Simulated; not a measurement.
A 33-atom cell of Sn interstitial in beta tin, charge 0, off equilibrium (a step of a relaxation). All values below come from PBE, PAW (plane waves to 420 eV). 5×5×3 Γ-centred k-points, no spin polarisation. The relaxation began from host sites. No random moves were made, so the site's symmetry is held. Other starts of this defect can end lower.

```
33
Lattice="5.935 5.935 0.000 -5.935 5.935 0.000 0.000 0.000 12.904" Properties=species:S:1:pos:R:3 pbc="T T T"
Sn     0.077    -0.077     0.000
Sn    -3.064     3.053     1.741
Sn     0.156     3.066     0.871
Sn    -2.965     5.941     2.420
Sn     2.977     2.965     1.614
Sn    -0.005     5.940     0.000
Sn     2.961     5.922     2.434
Sn    -0.004     8.897     0.808
Sn     0.002    -0.002     3.227
Sn    -2.968     2.967     4.844
Sn     0.000     2.967     4.035
Sn    -2.967     5.935     5.646
Sn     2.968     2.967     4.839
Sn    -0.002     5.938     3.227
Sn     2.967     5.935     5.646
Sn    -0.002     8.902     4.033
Sn     0.000     0.000     6.452
Sn    -2.967     2.968     8.060
Sn     0.000     2.968     7.258
Sn    -2.967     5.938     8.871
Sn     2.968     2.967     8.066
Sn    -0.001     5.936     6.452
Sn     2.968     5.935     8.869
Sn     0.000     8.902     7.258
Sn     0.002    -0.002     9.678
Sn    -3.053     3.064    11.163
Sn     0.013     2.974    10.471
Sn    -2.962     5.939    12.096
Sn     2.970     2.958    11.290
Sn    -0.003     5.937     9.678
Sn     2.870     5.779    12.033
Sn    -0.006     8.900    10.485
Sn    -1.774     1.774     0.000
```

Task: Which atoms (counted from 1) feel the largest forces, and how much energy is released by the end of this relaxation?

Result: 
```tsv
atom	Fx	Fy	Fz	size (eV/Å)
Sn3	3.21	2.44	1.50	4.30
Sn31	-2.44	-3.21	-1.50	4.30
Sn26	-1.76	2.16	-2.66	3.85
Sn2	-2.16	1.76	2.66	3.85
Sn1	2.02	-2.02	0.00	2.85
Sn33	0.68	-0.68	0.00	0.97
```
Relaxation lowers the energy by 3.45 eV.
